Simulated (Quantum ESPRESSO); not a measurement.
## Input and output of a self-consistent single point for BiBr3 (C2/m, 8 atoms in the cell) (Quantum ESPRESSO)

Method of the run: PBEsol, PseudoDojo standard norm-conserving (PBESOL) pseudopotentials (plane waves; Quantum ESPRESSO).

This input was run:

```fortran
&control
  calculation = 'scf'
  outdir = './tmp'
  pseudo_dir = './'
  tprnfor = .true.
  tstress = .true.
/
&system
  ibrav = 0
  nat = 8
  ntyp = 2
  ecutwfc = 70
  occupations = 'fixed'
  nbnd = 44
/
&electrons
  conv_thr = 1.0d-10
  mixing_beta = 0.4
/
ATOMIC_SPECIES
Bi   208.9804  Bi.upf
Br    79.9040  Br.upf
ATOMIC_POSITIONS angstrom
Bi    3.63466000   -4.18253297    0.00000000
Bi    3.63466000    4.18253297    0.00000000
Br   -0.09344553   -2.18890829    4.94625610
Br    4.90309253    2.18890829    1.64506090
Br    4.90309253   -2.18890829    1.64506090
Br   -0.09344553    2.18890829    4.94625610
Br    3.71797615    0.00000000    4.93386443
Br    1.09167085    0.00000000    1.65745257
K_POINTS automatic
2 2 2  0 0 0
CELL_PARAMETERS angstrom
   3.63466000    -6.27518000     0.00000000
   3.63466000     6.27518000     0.00000000
  -2.45967300     0.00000000     6.59131700
```

Output, abridged:

```
     Message from routine setup:
     using ibrav=0 with symmetry is DISCOURAGED, use correct ibrav instead
     G-vector sticks info
     --------------------
     sticks:   dense  smooth     PW     G-vecs:    dense   smooth      PW
     Sum        3639    3639   1043               160615   160615   24907

     bravais-lattice index     =            0
     lattice parameter (alat)  =      13.7039  a.u.
     unit-cell volume          =    2029.0314 (a.u.)^3
     number of atoms/cell      =            8
     number of atomic types    =            2
     number of electrons       =        72.00
     number of Kohn-Sham states=           44
     kinetic-energy cutoff     =      70.0000  Ry
     charge density cutoff     =     280.0000  Ry
     scf convergence threshold =      1.0E-10
     mixing beta               =       0.4000
     number of iterations used =            8  plain     mixing
     Exchange-correlation= PBESOL
                           (   1   4  10   8   0   0   0)

     crystal axes: (cart. coord. in units of alat)
               a(1) = (   0.501208  -0.865327   0.000000 )
               a(2) = (   0.501208   0.865327   0.000000 )
               a(3) = (  -0.339181   0.000000   0.908921 )

     reciprocal axes: (cart. coord. in units 2 pi/alat)
               b(1) = (  0.997590 -0.577816  0.372269 )
               b(2) = (  0.997590  0.577816  0.372269 )
               b(3) = ( -0.000000  0.000000  1.100205 )

     ./Bi.upf
     Pseudo is Norm-conserving + core correction, Zval = 15.0
     Using radial grid of 1474 points,  8 beta functions with:

     ./Br.upf
     Pseudo is Norm-conserving + core correction, Zval =  7.0
     Using radial grid of 1098 points,  6 beta functions with:

     atomic species   valence    mass     pseudopotential
     Bi               15.00   208.98040     Bi( 1.00)
     Br                7.00    79.90400     Br( 1.00)

      4 Sym. Ops., with inversion, found

   Cartesian axes

     site n.     atom                  positions (alat units)
         1        Bi     tau(   1) = (   0.5012078  -0.5767577   0.0000000  )
         2        Bi     tau(   2) = (   0.5012078   0.5767577   0.0000000  )
         3        Br     tau(   3) = (  -0.0128858  -0.3018433   0.6820727  )
         4        Br     tau(   4) = (   0.6761205   0.3018433   0.2268486  )
         5        Br     tau(   5) = (   0.6761205  -0.3018433   0.2268486  )
         6        Br     tau(   6) = (  -0.0128858   0.3018433   0.6820727  )
         7        Br     tau(   7) = (   0.5126968   0.0000000   0.6803639  )
         8        Br     tau(   8) = (   0.1505379   0.0000000   0.2285573  )

     number of k points=     6
                       cart. coord. in units 2pi/alat
        k(    1) = (   0.0000000   0.0000000   0.0000000), wk =   0.2500000
        k(    2) = (   0.0000000   0.0000000  -0.5501027), wk =   0.2500000
        k(    3) = (  -0.4987951  -0.2889081  -0.1861347), wk =   0.5000000
        k(    4) = (  -0.4987951  -0.2889081  -0.7362374), wk =   0.5000000
        k(    5) = (  -0.9975902   0.0000000  -0.3722694), wk =   0.2500000
        k(    6) = (  -0.9975902   0.0000000  -0.9223721), wk =   0.2500000

     Dense  grid:   160615 G-vectors     FFT dimensions: (  75,  75,  72)

     Initial potential from superposition of free atoms

     starting charge      71.9983, renormalised to      72.0000

     Self-consistent Calculation

     iteration #  1     ecut=    70.00 Ry     beta= 0.40
     Davidson diagonalization with overlap
     ethr =  1.00E-02,  avg # of iterations =  5.7

     Threshold (ethr) on eigenvalues was too large:
     Diagonalizing with lowered threshold

     Davidson diagonalization with overlap
     ethr =  5.54E-04,  avg # of iterations =  2.0

     total energy              =    -515.64384176 Ry
     estimated scf accuracy    <       0.38576205 Ry

     iteration #  2     ecut=    70.00 Ry     beta= 0.40
     Davidson diagonalization with overlap
     ethr =  5.36E-04,  avg # of iterations =  2.0

     total energy              =    -515.73203057 Ry
     estimated scf accuracy    <       0.04857571 Ry

     iteration #  3     ecut=    70.00 Ry     beta= 0.40
     Davidson diagonalization with overlap
     c_bands:  1 eigenvalues not converged
     ethr =  6.75E-05,  avg # of iterations = 12.0

     total energy              =    -515.73783828 Ry
     estimated scf accuracy    <       0.00649101 Ry

   [... 7 blocks of this kind left out ...]

     iteration # 11     ecut=    70.00 Ry     beta= 0.40
     Davidson diagonalization with overlap
     ethr =  7.16E-12,  avg # of iterations =  2.0

     total energy              =    -515.73850582 Ry
     estimated scf accuracy    <          3.8E-10 Ry

     iteration # 12     ecut=    70.00 Ry     beta= 0.40
     Davidson diagonalization with overlap
     ethr =  5.22E-13,  avg # of iterations =  2.0

     End of self-consistent calculation

          k = 0.0000 0.0000 0.0000 ( 20111 PWs)   bands (ev):

   -20.0518 -20.0516 -20.0434 -20.0429 -20.0318 -20.0265 -20.0258 -20.0224
   -20.0216 -20.0209 -12.1000 -11.2647 -11.2289 -11.2229 -11.1014 -11.0898
    -7.9062  -6.9741  -1.3810  -1.2991  -1.1312  -0.5748  -0.4584   0.1300
     0.4123   0.8263   0.8461   0.9721   0.9761   1.3863   1.3875   1.4383
     1.5280   1.5617   1.6954   1.8754   4.8829   5.4809   5.6469   5.9904
     6.1701   6.7918   8.2678  10.1939

          k = 0.0000 0.0000-0.5501 ( 20074 PWs)   bands (ev):

   -20.0518 -20.0516 -20.0434 -20.0429 -20.0318 -20.0265 -20.0258 -20.0224
   -20.0216 -20.0209 -12.0170 -11.3852 -11.2328 -11.2206 -11.0978 -11.0921
    -7.9060  -6.9022  -1.3954  -1.2401  -1.1638  -0.5920  -0.4500  -0.0328
     0.7447   0.7798   0.8582   0.8975   1.0503   1.0632   1.3468   1.3672
     1.4912   1.5753   1.8695   2.0033   4.7197   5.4785   5.6609   5.9878
     6.2079   6.7847   9.2077  10.2482

   [... 4 blocks of this kind left out ...]

     highest occupied, lowest unoccupied level (ev):     2.0033    4.7197

!    total energy              =    -515.73850582 Ry
     estimated scf accuracy    <          3.9E-11 Ry

     The total energy is the sum of the following terms:
     one-electron contribution =    -241.61353193 Ry
     hartree contribution      =     147.46372878 Ry
     xc contribution           =    -146.42318510 Ry
     ewald contribution        =    -275.16551757 Ry

     convergence has been achieved in  12 iterations

     Forces acting on atoms (cartesian axes, Ry/au):

     atom    1 type  1   force =     0.00000000   -0.00019473    0.00000000
     atom    2 type  1   force =     0.00000000    0.00019473    0.00000000
     atom    3 type  2   force =    -0.00176299   -0.00272120    0.00364643
     atom    4 type  2   force =     0.00176299    0.00272120   -0.00364643
     atom    5 type  2   force =     0.00176299   -0.00272120   -0.00364643
     atom    6 type  2   force =    -0.00176299    0.00272120    0.00364643
     atom    7 type  2   force =     0.00396398    0.00000000    0.00367699
     atom    8 type  2   force =    -0.00396398    0.00000000   -0.00367699

     Total force =     0.012401     Total SCF correction =     0.000018

          total   stress  (Ry/bohr**3)                   (kbar)     P=       -5.29
  -0.00004141   0.00000000   0.00000430           -6.09        0.00        0.63
   0.00000000  -0.00003926   0.00000000            0.00       -5.77        0.00
   0.00000430   0.00000000  -0.00002722            0.63        0.00       -4.00

   JOB DONE.
```

The run converged in 12 iterations.

The starting cell comes from a database of computed structures (which also holds hypothetical and non-ambient phases and stackings), without a prior relaxation at this level. Spin-orbit coupling is off.

Cost on one core of a shared machine: roughly 3 min.
